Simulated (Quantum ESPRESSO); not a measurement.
The steps of a band-structure calculation for Zr3N4 (I-43d, 14 atoms in the cell) with Quantum ESPRESSO.

Computed with PBEsol, PseudoDojo standard norm-conserving (PBESOL) pseudopotentials (plane waves; Quantum ESPRESSO 7.5).

Step 1 (scf):

```fortran
&control
 calculation = 'scf'
 prefix = 'zr3n4'
 outdir = './work'
 pseudo_dir = './'
 tprnfor = .true.
 tstress = .true.
/
&system
 ibrav = 3
 celldm(1) = 13.0823245169
 nat = 14
 ntyp = 2
 ecutwfc = 85
 occupations = 'fixed'
 nbnd = 60
/
&electrons
 conv_thr = 1.0d-9
/
ATOMIC_SPECIES
Zr    91.2240  Zr.upf
N     14.0070  N.upf
ATOMIC_POSITIONS angstrom
Zr    0.0000000000    0.8653585000    5.1921510000
Zr    0.0000000000    2.5960755000    1.7307170000
Zr   -0.8653585000    5.1921510000    0.0000000000
Zr   -2.5960755000    1.7307170000    0.0000000000
Zr   -5.1921510000    0.0000000000    0.8653585000
Zr   -1.7307170000    0.0000000000    2.5960755000
N    -2.1818110789    2.1818110789    2.1818110789
N    -0.4510940789    3.0103399211   -0.4510940789
N    -1.2796229211   -1.2796229211    4.7410569211
N    -3.0103399211   -0.4510940789    0.4510940789
N     1.2796229211    4.7410569211    1.2796229211
N    -0.4510940789    0.4510940789    0.4510940789
N    -4.7410569211    1.2796229211   -1.2796229211
N     0.4510940789    0.4510940789    3.0103399211
K_POINTS automatic
1 1 1  0 0 0
```

Step 2 (bands):

```fortran
&control
 calculation = 'bands'
 prefix = 'zr3n4'
 outdir = './work'
 pseudo_dir = './'
 verbosity = 'high'
/
&system
 ibrav = 3
 celldm(1) = 13.0823245169
 nat = 14
 ntyp = 2
 ecutwfc = 85
 occupations = 'fixed'
 nbnd = 69
/
&electrons
 conv_thr = 1.0d-9
 startingwfc = 'random'
 diago_thr_init = 1.0d-6
/
ATOMIC_SPECIES
Zr    91.2240  Zr.upf
N     14.0070  N.upf
ATOMIC_POSITIONS angstrom
Zr    0.0000000000    0.8653585000    5.1921510000
Zr    0.0000000000    2.5960755000    1.7307170000
Zr   -0.8653585000    5.1921510000    0.0000000000
Zr   -2.5960755000    1.7307170000    0.0000000000
Zr   -5.1921510000    0.0000000000    0.8653585000
Zr   -1.7307170000    0.0000000000    2.5960755000
N    -2.1818110789    2.1818110789    2.1818110789
N    -0.4510940789    3.0103399211   -0.4510940789
N    -1.2796229211   -1.2796229211    4.7410569211
N    -3.0103399211   -0.4510940789    0.4510940789
N     1.2796229211    4.7410569211    1.2796229211
N    -0.4510940789    0.4510940789    0.4510940789
N    -4.7410569211    1.2796229211   -1.2796229211
N     0.4510940789    0.4510940789    3.0103399211
K_POINTS crystal_b
8
  0.00000000   0.00000000   0.00000000   9  ! G
 -0.50000000  -0.50000000  -0.50000000   6  ! H
  0.00000000   0.00000000  -0.50000000   6  ! N
  0.00000000   0.00000000   0.00000000   8  ! G
 -0.25000000   0.25000000  -0.25000000   8  ! P
 -0.50000000  -0.50000000  -0.50000000   1  ! H
 -0.25000000   0.25000000  -0.25000000   5  ! P
  0.00000000   0.00000000  -0.50000000   1  ! N
```

Step 3 (bands.x):

```fortran
&bands
 prefix = 'zr3n4'
 outdir = './work'
 filband = 'bands.dat'
 lsym = .false.
/
```

Output of bands (abridged):

```
     Atomic positions and unit cell read from directory:
     ./work/zr3n4.save/
     G-vector sticks info
     --------------------
     sticks:   dense  smooth     PW     G-vecs:    dense   smooth      PW
     Sum        3273    3273    909               118415   118415   17309

     bravais-lattice index     =            3
     lattice parameter (alat)  =      13.0823  a.u.
     unit-cell volume          =    1119.5017 (a.u.)^3
   [... lines left out ...]
   -12.5635 -12.4767 -12.4767 -12.4767 -12.4508 -12.0930 -12.0930 -12.0930
   -12.0846 -12.0846 -11.8909 -11.8909 -11.8909 -11.8656 -11.8656 -11.8656
     0.1836   1.2476   2.4745   2.4745   2.4745   2.5617   2.5617   2.5617
     9.4848   9.4848   9.4956   9.4956   9.4956  10.4873  10.4873  10.6869
    11.8131  11.8131  11.8131  12.4764  12.4764  12.4764  12.5648  13.2952
    13.2952  13.2952  13.7856  13.7856  13.7856  15.0947  15.0947  15.0947
    15.3934  15.3934  16.0071  16.0071  16.0071  17.8619  17.8619  17.8619
    18.7009  18.7009  18.7010  18.9772  18.9773

          k = 0.0000 0.0000-0.1111 ( 14799 PWs)   bands (ev):

   -34.1698 -34.0727 -34.0720 -34.0720 -34.0381 -34.0370 -12.5721 -12.5721
   -12.5552 -12.4985 -12.4585 -12.4585 -12.4268 -12.1460 -12.0926 -12.0926
   -12.0872 -12.0311 -11.9021 -11.8986 -11.8986 -11.8702 -11.8651 -11.8651
     0.2205   1.2630   2.4461   2.4607   2.4607   2.5428   2.5556   2.5556
     9.2725   9.5259   9.5478   9.5478   9.7396  10.4972  10.5248  10.6917
    11.7491  11.8294  11.8294  12.4635  12.4635  12.4772  12.5161  13.2622
    13.2713  13.2713  13.7222  13.7222  13.7240  14.9259  15.0656  15.0656
    15.4858  15.5034  16.0854  16.0854  16.0925  17.7971  17.7971  17.8104
    18.6787  18.6787  18.6829  18.9671  19.0387

   [... 42 blocks of this kind left out ...]
```

Output of bands.x (abridged):

```
     Reading xml data from directory:

     ./work/zr3n4.save/

     G-vector sticks info
     --------------------
     sticks:   dense  smooth     PW     G-vecs:    dense   smooth      PW
     Sum        3273    3273    909               118415   118415   17309

     Reading collected, re-writing distributed wavefunctions
     high-symmetry point:  0.0000 0.0000 0.0000   x coordinate   0.0000
     high-symmetry point:  0.0000 0.0000-1.0000   x coordinate   1.0000
     high-symmetry point:  0.0000 0.5000-0.5000   x coordinate   1.7071
     high-symmetry point:  0.0000 0.0000 0.0000   x coordinate   2.4142
     high-symmetry point: -0.5000 0.5000-0.5000   x coordinate   3.2802
     high-symmetry point:  0.0000 0.0000-1.0000   x coordinate   4.1463
     high-symmetry point: -0.5000 0.5000-0.5000   x coordinate   4.1463
     high-symmetry point:  0.0000 0.5000-0.5000   x coordinate   4.6463

     Plottable bands (eV) written to file bands.dat.gnu
     Bands written to file bands.dat

   JOB DONE.
```

The gap at Γ is 0.30 eV. The density was computed with Γ as its only k-point, which is too coarse for a cell of this size, so the bands and this gap aren't converged. A denser mesh is needed in the scf step.

The starting cell comes from a database of computed structures (which also holds hypothetical and non-ambient phases and stackings), without a prior relaxation at this level. Its lattice was rescaled by a random factor within 2.5 % of one.
